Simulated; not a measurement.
## Pressure series in SiO2

The reference is SiO2 (space group P3_121, No. 152).

```cif
data_O6Si3
_chemical_formula_sum 'Si3 O6'
_space_group_name_H-M_alt 'P3121'
_space_group_IT_number 152
_space_group_name_Hall 'P 31 2"'
_cell_length_a 4.94935
_cell_length_b 4.94935
_cell_length_c 5.44191
_cell_angle_alpha 90.000
_cell_angle_beta 90.000
_cell_angle_gamma 120.000
loop_
_atom_site_label
_atom_site_type_symbol
_atom_site_symmetry_multiplicity
_atom_site_Wyckoff_symbol
_atom_site_fract_x
_atom_site_fract_y
_atom_site_fract_z
_atom_site_occupancy
Si1 Si 3 b 0.52952 0.52952 0.50000 1
O1 O 6 c 0.73331 0.14588 0.04761 1
```

Cell and atoms are relaxed at each pressure.

All numbers come from PBEsol, PAW, 420 eV (spin-orbit coupling left out).

```csv
change,lattice parameter a,band gap,gap character,width of the top valence band
base,4.949 Å,5.72 eV,"indirect, K → Γ",0.57 eV
pressure −2 GPa,5.096 Å,5.50 eV,"indirect, M → Γ",0.64 eV
pressure −1 GPa,5.013 Å,5.64 eV,"indirect, K → Γ",0.59 eV
pressure 1.8 GPa,[?],[?],"indirect, K → Γ",[?]
pressure 4.2 GPa,4.767 Å,5.99 eV,"indirect, K → Γ",0.51 eV
pressure 9 GPa,4.624 Å,6.23 eV,"indirect, M → Γ",0.44 eV
pressure 30 GPa,4.254 Å,6.69 eV,"indirect, M → Γ",0.68 eV
```

Task: What belongs in the blanks?

Result: 
- pressure 1.8 GPa, lattice parameter a: 4.860 Å
- pressure 1.8 GPa, band gap: 5.85 eV
- pressure 1.8 GPa, width of the top valence band: 0.55 eV

Load acts through the strain it causes; cell and atoms are relaxed under it. No phonon test of stability was made. No other phases were tried under pressure.
